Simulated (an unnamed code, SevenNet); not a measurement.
# BaSi2 (P-3m1, No. 164; start mp-7655; another space group than a measured phase of this formula): properties by level of theory

| level (code) | lattice constant a (Å) | lattice parameter c (Å) | enthalpy of formation (eV/atom) |
|---|---|---|---|
| SevenNet-0 (SevenNet) | ___ | ___ | -0.386 |
| LDA (unnamed code) | 4.005 | 5.155 | -0.457 |
| PBEsol (unnamed code) | 4.035 | ___ | -0.435 |

**Question.** Fill in the missing entries.

**Answer.** 
- SevenNet-0 (SevenNet), lattice constant a (Å): 4.175
- SevenNet-0 (SevenNet), lattice parameter c (Å): 5.093
- PBEsol (unnamed code), lattice parameter c (Å): 5.201

Caveats: the relaxation could not lower the start's symmetry, so the cell can be a saddle point above a distorted one (SevenNet-0, LDA, PBEsol). The unnamed code's density-functional and Hartree–Fock values are scalar-relativistic unless marked +SOC, with PAW data made under PBE.

Computed values are for the static lattice.

A start named mp-… is a Materials Project structure, which can be a computed phase never made.
